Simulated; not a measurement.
Take Sc in the hcp (Mg type) structure (space group P6_3/mmc, No. 194; a = 3.275 Å, c = 5.105 Å; relaxed with 0.1 eV smearing) as the base. Axes: x lies along a and z along c of the hexagonal cell.

The values are results of PBEsol (plane waves to 420 eV, PAW, scalar-relativistic without spin-orbit coupling), not measurements.

Strains are applied to the cell and any free atomic positions relax.

One change was made to it. Results:

| quantity | base | after |
|---|---|---|
| energy relative to the base (free energy F) | 0 meV/atom | +0.8 meV/atom |
| pressure (mean of the normal stresses, compression positive) | 0.0 GPa | 0.6 GPa |
| shortest interatomic distance | 3.177 Å | 3.156 Å |

### Question
Which change produced these results?
(A) uniaxial strain ε_zz = −1.00 %
(B) uniaxial strain ε_zz = −0.50 %
(C) uniaxial strain ε_zz = +3.00 %

### Answer
A, uniaxial strain ε_zz = −1.00 %. For comparison, the shortest interatomic distance in the other runs: uniaxial strain ε_zz = +3.00 % gives 3.239 Å; uniaxial strain ε_zz = −0.50 % gives 3.166 Å.

Whether these cells are dynamically stable was not tested. All final runs are without spin polarisation.

The program is a first-principles code.
